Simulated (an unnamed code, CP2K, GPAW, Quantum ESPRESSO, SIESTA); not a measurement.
**One structure in several programs: Hf2Ge (I4/mcm, 6 atoms in the cell)**

Self-consistent single point.

```
CELL_PARAMETERS angstrom
     -3.25803     3.25803     2.62054
      3.25803    -3.25803     2.62054
      3.25803     3.25803    -2.62054
ATOMIC_POSITIONS crystal
  Hf 0.34424 0.15576 0.50000
  Hf 0.65576 0.84424 0.50000
  Hf 0.15576 0.65576 0.81152
  Hf 0.84424 0.34424 0.18848
  Ge 0.25000 0.25000 0.00000
  Ge 0.75000 0.75000 0.00000
```

All programs got the same cell, k-point mesh and kind of occupations (in the unnamed code's words: kpoints.mp_grid.grid = 5 5 5; scf.occupations.method = gaussian; scf.occupations.width = 0.1 eV); potentials, basis and cutoffs are each program's usual ones.

```csv
code,model,pressure (GPa),largest force (eV/Å),k-points,cutoff
unnamed code,"PBEsol, PAW files made with PBE",1.72,0.116,18,default
Quantum ESPRESSO,"PBEsol, PseudoDojo standard norm-conserving (PBESOL) pseudopotentials",2.21,0.123,18,80 Ry
SIESTA,"GGA PBEsol, numerical atomic orbitals DZP, PseudoDojo PBEsol standard norm-conserving potentials (rewritten from UPF to PSML)",2.41,0.425,63,grid 300 Ry
CP2K,"PBEsol, GPW, DZVP-MOLOPT-SR-GTH basis, GTH-PBE potentials (GTH_POTENTIALS)",5.13,0.309,63,grid 500 Ry
GPAW,"PBEsol, GPAW PAW datasets PBEsol (made by gpaw-setup)",2.45,0.123,18,600 eV
```

The spread over the programs that give each value: pressure within 3.41 GPa; largest force within 0.309 eV/Å.

The starting cell comes from a database of computed structures (which also holds hypothetical and non-ambient phases and stackings), without a prior relaxation at this level. Its lattice was rescaled by a random factor within 2.5 % of one. On the unnamed code's run: Spin-orbit coupling is off.

Question: Why do the programs differ, and what cannot be compared?

Answer: Differences of this kind can come from the potentials, where these differ, and from what each basis and cutoff leave unconverged. The valence holds different numbers of electrons (unnamed code 132, Quantum ESPRESSO 76, SIESTA 76, CP2K 56, GPAW 56). The zero of total energies and Fermi levels follows the potentials and each program's conventions, so they are not compared here. SIESTA and CP2K use small atom-centred bases, whose incompleteness enters pressures, forces and empty levels differently from a plane-wave cutoff. The unnamed code's pressure is given at a fixed set of plane waves, as the other plane-wave codes print theirs; with its correction for the finite basis it is 1.77 GPa. The programs reduce the same mesh by symmetry to different extents, which changes the work and not the result. In the pressure, CP2K (by 2.92) lies more than 1 GPa from the median of the plane-wave programs. In the largest force, SIESTA (0.425 eV/Å) and CP2K (0.309 eV/Å) lie far above the plane-wave programs, which agree closely (0.116 to 0.123 eV/Å). Force vectors can be compared only after turning them into one frame, since some programs orient the cell differently.

Left out of this page: ABINIT (with a known weakness of the program); Elk and FLEUR (not drawn, or without a comparable value).

Keys are those of the unnamed code.
